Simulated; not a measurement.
The reference is MoS2 in the 3R-MoS2 type structure (space group R3m, No. 160; a = 3.116 Å, c = 17.356 Å (hexagonal axes); layered, stacked along the Cartesian z axis).

Perturbation: full substitution Mo → W; the structure is relaxed again.

Levels (PAW): PBEsol-D3(BJ) (420 eV, scalar-relativistic without spin-orbit coupling); r2SCAN (500 eV, scalar-relativistic without spin-orbit coupling); HSE06 (420 eV, no SOC).

The substituted crystal, WS2, in one geometry relaxed with PBEsol-D3(BJ) (a = 3.120 Å, c = 17.520 Å), under each level:

| level | band gap | lowest conduction level above the VBM at special points | electron mass | hole mass |
|---|---|---|---|---|
| PBEsol-D3(BJ) | 0.67 eV | S₀ 1.15 eV; S₂ 1.15 eV; H₀ 1.19 eV; H₂ 1.19 eV | 0.37 mₑ along c, 0.52 mₑ across (off the special points) | 0.92 mₑ along k, 0.44 mₑ across (at T) |
| r2SCAN | 0.82 eV | S₀ 1.25 eV; S₂ 1.25 eV; H₀ 1.29 eV; H₂ 1.29 eV | 0.38 mₑ along c, 0.53 mₑ across (off the special points) | 0.82 mₑ along k, 0.43 mₑ across (at T) |
| HSE06 | [?] | [?] | – | – |

Question: Give the withheld HSE06 results: the band gap, and the lowest conduction level at S₀, S₂, H₀ and Γ (H₂ was not computed with HSE06).

Answer: 
- HSE06, band gap: 1.20 eV
- HSE06, lowest conduction level above the VBM at special points: S₀ 1.61 eV; S₂ 1.61 eV; H₀ 1.66 eV; Γ 2.67 eV

Single points use the geometry relaxed with PBEsol-D3(BJ), which packs the layers too closely. This narrows the indirect gap at every level here, so these gaps aren't those of the crystal at its measured layer spacing. HSE06 gaps are upper bounds (no full band path). Spin-orbit coupling, missing from the scalar runs, can matter with W. Masses are band curvatures over ±0.01 Å⁻¹ around the edge. Along k means along the line from Γ to the band edge. Whether these cells are dynamically stable was not tested.
